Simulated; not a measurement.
Pd: response to strain

Start from Pd in the fcc (Cu type) structure (space group Fm-3m, No. 225; a = 3.945 Å; relaxed with 0.1 eV smearing). Axes: x, y, z lie along the cube axes.

Strains are applied to the cell and any free atomic positions relax.

Method: PBE (plane waves to 420 eV, PAW, scalar-relativistic without spin-orbit coupling), earlier PAW set.

Candidates:
(a) uniaxial strain ε_xx = −3.45 %
(b) isotropic strain +3.97 %
(c) strain tensor (xx, yy, zz, yz, xz, xy) = (−0.15, −1.08, −0.98, −0.58, +0.01, +0.24) %
(d) uniaxial strain ε_xx = −0.25 %

Notes on the quantities. energy relative to the base: free energy F.

Task: Order them by energy relative to the base, lowest first.

Result: (d) uniaxial strain ε_xx = −0.25 % (+0.1 meV/atom), (c) strain tensor (xx, yy, zz, yz, xz, xy) = (−0.15, −1.08, −0.98, −0.58, +0.01, +0.24) % (+4.8 meV/atom), (a) uniaxial strain ε_xx = −3.45 % (+12 meV/atom), (b) isotropic strain +3.97 % (+95 meV/atom)

Stability against distortions was not tested. The final runs are not spin-polarised. Pd lies near a magnetic instability that expansion can trigger; it was not tested.

The program is a first-principles code.
